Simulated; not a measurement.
A computed series for NiO: magnetic orders

Consider NiO in the rock salt structure (space group Fm-3m, No. 225; ferromagnetic).

```
CELL_PARAMETERS angstrom
      0.00000     2.09979     2.09979
      2.09979     0.00000     2.09979
      2.09979     2.09979     0.00000
ATOMIC_POSITIONS crystal
  Ni 0.00000 0.00000 0.00000
  O  0.50000 0.50000 0.50000
```

Each order is relaxed in cell and atoms; arrows give the starting signs on the magnetic atoms.

Method: PBEsol+U (U_eff on d states: Ni 6.20 eV), no SOC.

Candidates:
(a) ↑↓ start, q = (0, 0, 1/2), 4 atoms
(b) ↑↓ start, q = (0, 1/2, 1/2), 4 atoms
(c) non-magnetic

Base values:

The band gap is 2.04 eV.

Q: Order them by band gap, highest first.

A: (a) ↑↓ start, q = (0, 0, 1/2), 4 atoms (3.03 eV), (b) ↑↓ start, q = (0, 1/2, 1/2), 4 atoms (2.12 eV), (c) non-magnetic (zero)

The magnetic state is the one reached from the starting moments; the real material's order can differ, and small cells can't hold many antiferromagnetic ones. No phonon test of stability was made. The base started in Pm-3m and relaxed to Fm-3m at this level. The ferromagnetic base's gap joins edges of opposite spin (a spin-flip gap); in the two antiferromagnetic orders both spins have the same gap. Spin-polarised in the final run: ↑↓ start, q = (0, 0, 1/2), 4 atoms, base and ↑↓ start, q = (0, 1/2, 1/2), 4 atoms; the other runs are not. In its common phase, real NiO is an antiferromagnetic insulator at low temperature.
